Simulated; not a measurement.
Method: PBE (plane waves to 420 eV, PAW).

Plane-averaged electrostatic potential energy along the normal, in eV from the highest filled level, for the (111)B surface of zinc-blende InP, P-terminated, 2x2 with 3 NH2 on 4 top atoms (bottom of the slab: 3 H on 4 bottom sites):

(z (Å), V (eV)): (3.79, 5.32); (4.08, 5.32); (4.37, 5.32); (4.67, 5.32); (4.96, 5.32); (5.25, 5.32); (5.54, 5.32); (5.83, 5.32); (6.12, 5.31); (6.42, 5.30); (6.71, 5.28); (7.00, 5.21); (7.29, 5.06); (7.58, 4.72); (7.87, 3.81); (8.17, 3.51); (8.46, 3.63); (8.75, 2.57); (9.04, 0.20); (9.33, -2.54); (9.62, -4.77); (9.92, -6.65); (10.21, -8.72); (10.50, -9.55); (10.79, -8.16); (11.08, -4.86); (11.37, -0.43); (11.67, 2.19); (11.96, 2.77); (12.25, 1.97); (12.54, -0.49); (12.83, -3.72); (13.12, -6.11); (13.42, -7.77); (13.71, -9.50); (14.00, -9.37); (14.29, -6.94); (14.58, -3.37); (14.87, 0.58); (15.17, 2.58); (15.46, 2.79); (15.75, 1.66); (16.04, -1.14); (16.33, -4.28); (16.62, -6.45); (16.92, -8.12); (17.21, -9.61); (17.50, -8.94); (17.79, -6.28); (18.08, -2.56); (18.37, 1.11); (18.67, 2.67); (18.96, 2.60); (19.25, 1.13); (19.54, -1.85); (19.83, -4.82); (20.12, -6.82); (20.42, -8.53); (20.71, -9.24); (21.00, -8.02); (21.29, -5.46); (21.58, -2.07); (21.87, 0.74); (22.17, 1.55); (22.46, 0.38); (22.75, -0.65); (23.04, -0.76); (23.33, 1.35); (23.62, 3.10); (23.92, 3.62); (24.21, 3.80); (24.50, 3.87); (24.79, 3.89); (25.08, 3.90); (25.37, 3.90); (25.67, 3.91); (25.96, 3.91); (26.25, 3.91); (26.54, 3.91); (26.83, 3.91); (27.12, 3.91); (27.42, 3.91); (27.71, 3.91)

Set-up: 44 atoms, 15.3 Å thick at the start with caps and adatoms; mesh 3x3x1; 0.025 eV smearing; dipole correction on; 8 atoms held, the rest relaxed; no symmetry held; no spin, no spin-orbit, no U. It is one candidate, not shown to be the stable structure of the face.

The surface cell has an area of 61.53 Å². What dipole along the normal does the step between the two vacuum levels imply?

the top vacuum level lies 1.42 eV below the bottom one; p = −ε₀ A ΔV (ε₀ = 0.005526 e/(V·Å)) gives 0.48 e·Å a cell.
